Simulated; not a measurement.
System: SnS2 (P6₃mc, No. 186; cell taken from a computed entry). Method: dielectric-dependent PBEsol hybrid (plane waves, PAW).

The run printed, among other lines:

```
WARN output.stress: scf.exx.energy_threshold = 1e-6 eV is looser than the 6e-8 eV advised for a stress under a hybrid functional (1e-8 eV for each atom of the …
Crystal: 6 atoms, lattice volume = 140.350 Å³
Basis set: ecut = 460 eV, 3151 PW (Γ), exchange–correlation on 54×54×180 points (8 copies of the dense FFT grid, shifted against one another)
Bands: 32, of which v1, the nominal top of the filled ones, is band 26 counted from 1 (25 counted from 0)
Symmetry: 12 space group operations
Space group: P63mc (ITA 186), of the structure as read, at distance tolerance 5.2e-5 Å
k-points: 24 of 162
Initial density: superposition of atomic densities (chi_scale 0.1, normalization cell, long waves kept (reshape's long-wave potential 0.10 eV rms))
SCF iter   1: F=—  HF=-15442.090840 eV  |F-HF|=—  |Δ(HF+E_count)|=         —  Δρ=2.97e-2  dr2=1.46e0
SCF iter   2: F=—  HF=-15441.841926 eV  |F-HF|=—  |Δ(HF+E_count)|=   2.49e-1  Δρ=1.26e-2  dr2=2.18e-1
  ...
Crystal: 6 atoms, lattice volume = 140.350 Å³
Initial density: handed on by an earlier stage of this run
Functional: x = 0.8642344820173375 pbesol(κ = 0.804, μ = 0.12345679012345678) + 0.13576551798266245 exact, c = pbesol(β = 0.046)
Crystal: 6 atoms, lattice volume = 140.350 Å³
SCF iter   3: F=—  HF=-15480.545294 eV  |F-HF|=—  |Δ(HF+E_count)|=   1.50e-7  Δρ=2.16e-6  dr2=9.30e-9
SCF iter   4: F=-15480.545294 eV  HF=-15480.545294 eV  |F-HF|=4.55e-11  |Δ(HF+E_count)|=   2.44e-9  Δρ=3.61e-7  dr2=2.38e-10
SCF 3 converged in 4 iterations: F = -15480.545294 eV  dr2 = 2.38e-10
Free energy (F): -15480.545294 eV
Internal energy: -15480.545294 eV  (E = F + TS)
E sigma→0 (E₀):  -15480.545294 eV
Fermi energy:    6.502659 eV
--- Stress (GPa, compression-positive) ---
       -1.251090       0.000000       0.000000
       -0.000000      -1.251090       0.000000
        0.000000       0.000000      -1.489353
  P = ⅓ Tr σ = -1.3305 GPa (-13.305 kbar)
```

Problem. Write an input file that could have produced this run (the log leaves some choices open).

Solution. This is not unique; one that fits is 
Input:
```yaml
crystal:
  lattice:
    - [3.651062767, 0.0, 0.0]
    - [-1.8255313835, 3.1619131071, 0.0]
    - [0.0, 0.0, 12.1574807876]
  atoms:
    - { symbol: Sn, position: [0.3333333333, 0.6666666667, 0.6250199778] }
    - { symbol: Sn, position: [0.6666666667, 0.3333333333, 0.1250199778] }
    - { symbol: S, position: [0.6666666667, 0.3333333333, 0.7462109811] }
    - { symbol: S, position: [0.3333333333, 0.6666666667, 0.2462109811] }
    - { symbol: S, position: [0.0, 0.0, 0.0037690411] }
    - { symbol: S, position: [0.0, 0.0, 0.5037690411] }
  host: atoms
basis:
  ecutwfc: 460
  ecutrho_ratio: 4
  xc_grid: 2
kpoints:
  mp_grid: { grid: [9, 9, 2] }
  band_path: { path: [[0, 0, 0], [0.15, 0, 0], [0.5, 0, 0]], npoints: 1 }
hamiltonian:
  xc:
    exchange: pbesol
    correlation: pbesol
    exx: { coeff: inverse_dielectric }
  dispersion: none
  pseudopotentials: { paw: { folder: ./paw }, kind: paw }
scf:
  occupations: { method: fermi_dirac, width: 0.01 }
  convergence: { dr2_threshold: 0.0000000006 }
output:
  forces: true
  stress: true
  eigenvalues: true
  write_bands: true
```

The PAW data were made under PBE.

Note: cell and atoms aren't relaxed at this level (pressure -1.3 GPa). Note: the cell has widely spaced layers and the level no dispersion term, so their spacing and the moduli can rest on weak binding.

Cost on a shared machine: about 4 core-minutes (a rough figure).
